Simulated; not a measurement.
# FeGe (P6/mmm): band-structure transport figures

Input:

```
CELL_PARAMETERS angstrom
      4.89849     0.00000     0.00000
     -2.44924     4.24222     0.00000
      0.00000     0.00000     3.97677
ATOMIC_POSITIONS crystal
  Fe 0.50000 0.00000 0.00000
  Fe 0.50000 0.50000 0.00000
  Fe 0.00000 0.50000 0.00000
  Ge 0.00000 0.00000 0.00000
  Ge 0.33333 0.66667 0.50000
  Ge 0.66667 0.33333 0.50000
```
The run started spin-polarised and ended ferromagnetic, with 1.33 μB on each Fe.

Calculation: PBEsol, rigid bands (plane waves, PAW, scalar-relativistic). Cell: cell and atoms relaxed with PBEsol.

| Quantity | Result |
|---|---|
| density of states at the Fermi level | 4.54 states/(eV·cell), both spins |
| bare Sommerfeld coefficient | 1.78 mJ/(mol of atoms·K²) |
| Drude plasma energy | 3.1 (x), 3.1 (y), 7.0 (z) eV |
| root-mean-square Fermi velocity | 4.0e5 m/s |
| resistivity times τ | 52 (x), 52 (y), 10.0 (z) ×10⁻²² Ω·m·s |
| spin polarisation of the density of states | -0.57 |
| spin polarisation of the conductivity (equal τ) | 0.29 |

A metal at this level (no band gap); rigid bands, thermally averaged at 300 K, both spins. The ferromagnetic order is imposed, at its 0 K moment: real hexagonal FeGe is an antiferromagnet whose ferromagnetic Fe layers alternate in direction along z, which this cell of one Fe layer can't hold. The spin polarisations therefore belong to the imposed order only. Spin-orbit coupling is left out. τ is one relaxation time for all states.

Computed structure with no diffraction record at hand here (it may be known, metastable or hypothetical): FeGe (P6/mmm).
